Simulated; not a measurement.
## Be2C: energy against strain

Be2C (antifluorite, Fm-3m, 6.758 Å³/atom at rest) under an equal strain ε in the (111) plane with the normal axis free, as in a coherent film. PBE in a plane-wave DFT program (PAW, default set), 420 eV, 13×13×13 Γ-centred mesh, Fermi-Dirac smearing 0.05 eV; ions are relaxed within the symmetry of each cell.

Here s stands for strain and y for E less E0.

```csv
strain (%),E less E0 (meV/atom)
-1.25,3.53
-0.83,1.54
-0.42,0.39
0.00,0.00
0.42,0.38
0.83,1.48
1.25,3.32
2.50,?
```

Using a parabola, estimate the missing y at s = 2.50 from the other rows, showing the fit.

Least squares gives y = -0.001 - 0.0652·s + 2.1927·s². Residuals (row less fit): 0.023, -0.024, -0.023, 0.001, 0.022, 0.025, -0.024; standard error 0.029 (degrees of freedom: 4). Twice the quadratic coefficient over the volume, 2 × 2.1927 meV × 10⁴ × 0.1602 / 6.758 Å³, is twice the biaxial elastic modulus of this plane = 1040 ± 9 GPa. At the withheld row, y = -0.001 - 0.0652 × 2.50 + 2.1927 × 2.50² = 13.540 meV/atom. The calculation gives 12.88 meV/atom, 0.660 meV/atom below the prediction (5.1 % of the range of y in the table). The row lies outside the fitted rows, so this is an extrapolation. From the scatter of the fitted rows alone, a prediction at this place has a standard error of 0.109 meV/atom, so the miss is 6.1 times that.

One order more, fitted to all 13 runs of the series, follows each within 0.01, so the miss is the next term of a smooth law. Rows are the converged runs of the series near zero and its far end; series whose fitted rows scatter by over a few per cent of the range, as at a crossing or softening among them, aren't shown in this form. Most that stay on the fit to the last digits aren't either.
